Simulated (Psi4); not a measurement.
Psi4 1.11, WB97X/def2-svp: dimethyl carbonate (COC(=O)OC), 12 atoms. The geometry is a generated start, not checked to be a minimum at this level.

| Property | Result |
|---|---|
| task | gradient |
| method | wb97x |
| basis | def2-svp |
| memory | 7 GB |
| scf_type | df (default) |
| guess | auto, which took SAD (default) |
| diis_max_vecs | 10 (default) |
| scf_initial_accelerator | adiis (default) |
| e_convergence | 1e-08 (default) |
| d_convergence | 1e-08 (default) |
| basis functions (reference run) | 114 |
| grid points (reference run) | 2169067 |

```xyz
12

C      2.3263     0.0458     0.0914
O      1.1057    -0.5930     0.4415
C     -0.0002     0.0037    -0.0041
O     -0.0355     1.0068    -0.6589
O     -1.0595    -0.6991     0.3955
C     -2.3224    -0.1807    -0.0024
H      2.3596     1.0578     0.5006
H      3.1158    -0.5653     0.5199
H      2.4321     0.1020    -0.9938
H     -3.0637    -0.8546     0.4177
H     -2.3993    -0.1548    -1.0912
H     -2.4589     0.8314     0.3838
```
Charge 0, spin multiplicity 1.

Differences are taken against the run with dft_radial_points = 200, dft_spherical_points = 974, dft_pruning_scheme = none (default); no run here is proven converged. Single runs; times are not shown.

Settings tried, all else as in the reference:
- dft_radial_points = 75 (default), dft_spherical_points = 302 (default), dft_pruning_scheme = robust
- dft_radial_points = 75 (default), dft_spherical_points = 434
- dft_radial_points = 99, dft_spherical_points = 590, dft_pruning_scheme = treutler
- dft_radial_points = 25, dft_spherical_points = 50
- dft_radial_points = 75 (default), dft_spherical_points = 302 (default), dft_pruning_scheme = treutler
- dft_radial_points = 35, dft_spherical_points = 110
- dft_radial_points = 99, dft_spherical_points = 590, dft_pruning_scheme = robust
- dft_radial_points = 99, dft_spherical_points = 590
- dft_radial_points = 75 (default), dft_spherical_points = 302 (default)
- dft_radial_points = 150, dft_spherical_points = 770
- dft_radial_points = 50, dft_spherical_points = 194

Task: Sort the settings: which keep to the reference within 1.0 meV/atom in energy, 10 meV/Å in forces (largest component), and which don't?

Result: Within it: dft_radial_points = 150, dft_spherical_points = 770; dft_radial_points = 99, dft_spherical_points = 590, dft_pruning_scheme = robust; dft_radial_points = 99, dft_spherical_points = 590; dft_radial_points = 75 (default), dft_spherical_points = 434; dft_radial_points = 75 (default), dft_spherical_points = 302 (default), dft_pruning_scheme = robust. At the edge (between 0.75 and 1.33 times the tolerance): dft_radial_points = 75 (default), dft_spherical_points = 302 (default). Outside: dft_radial_points = 75 (default), dft_spherical_points = 302 (default), dft_pruning_scheme = treutler; dft_radial_points = 99, dft_spherical_points = 590, dft_pruning_scheme = treutler; dft_radial_points = 50, dft_spherical_points = 194; dft_radial_points = 35, dft_spherical_points = 110; dft_radial_points = 25, dft_spherical_points = 50.

```json
[
 {"setting": "the reference", "grid points": "2169067", "energy against the reference": "—", "difference in forces (largest component)": "—"},
 {"setting": "dft_radial_points = 150, dft_spherical_points = 770", "grid points": "1294496", "energy against the reference": "under 0.001 meV/atom", "difference in forces (largest component)": "0.12 meV/Å"},
 {"setting": "dft_radial_points = 99, dft_spherical_points = 590, dft_pruning_scheme = robust", "grid points": "458915", "energy against the reference": "−0.0029 meV/atom", "difference in forces (largest component)": "1.0 meV/Å"},
 {"setting": "dft_radial_points = 99, dft_spherical_points = 590", "grid points": "657803", "energy against the reference": "+0.0022 meV/atom", "difference in forces (largest component)": "1.0 meV/Å"},
 {"setting": "dft_radial_points = 75 (default), dft_spherical_points = 434", "grid points": "367950", "energy against the reference": "−0.012 meV/atom", "difference in forces (largest component)": "1.3 meV/Å"},
 {"setting": "dft_radial_points = 75 (default), dft_spherical_points = 302 (default), dft_pruning_scheme = robust", "grid points": "175439", "energy against the reference": "−0.044 meV/atom", "difference in forces (largest component)": "4.5 meV/Å"},
 {"setting": "dft_radial_points = 75 (default), dft_spherical_points = 302 (default)", "grid points": "256211", "energy against the reference": "+0.018 meV/atom", "difference in forces (largest component)": "9.2 meV/Å"},
 {"setting": "dft_radial_points = 75 (default), dft_spherical_points = 302 (default), dft_pruning_scheme = treutler", "grid points": "140591", "energy against the reference": "−0.13 meV/atom", "difference in forces (largest component)": "22 meV/Å"},
 {"setting": "dft_radial_points = 99, dft_spherical_points = 590, dft_pruning_scheme = treutler", "grid points": "341123", "energy against the reference": "−0.14 meV/atom", "difference in forces (largest component)": "22 meV/Å"},
 {"setting": "dft_radial_points = 50, dft_spherical_points = 194", "grid points": "111600", "energy against the reference": "−0.018 meV/atom", "difference in forces (largest component)": "38 meV/Å"},
 {"setting": "dft_radial_points = 35, dft_spherical_points = 110", "grid points": "44493", "energy against the reference": "−2.5 meV/atom", "difference in forces (largest component)": "170 meV/Å"},
 {"setting": "dft_radial_points = 25, dft_spherical_points = 50", "grid points": "14483", "energy against the reference": "−2.7 meV/atom", "difference in forces (largest component)": "310 meV/Å"}
]
```

Total energies are compared; such shifts often cancel in part in energy differences. The gradients leave out the derivatives of the grid weights. The tolerance is a choice made for this comparison.
